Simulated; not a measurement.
Results of r²SCAN (PAW) for MgB4 (Pnma, No. 62).

Numerical settings: plane-wave cutoff 600 eV, 6×8×6 k mesh (along the axes of the cell as run), scalar-relativistic PAW data made under PBE.

Computed at the level's own relaxed cell.

Problem. Predict the Voigt–Reuss–Hill bulk modulus, polycrystal shear modulus (Hill average), Young modulus and Poisson ratio.

Solution. 
* **Voigt–Reuss–Hill bulk modulus**: 165 GPa
* **polycrystal shear modulus (Hill average)**: 120 GPa
* **Young modulus**: 289 GPa
* **Poisson ratio**: 0.207

Elastic constants are with the ions relaxed.

Computed values are for the static lattice.
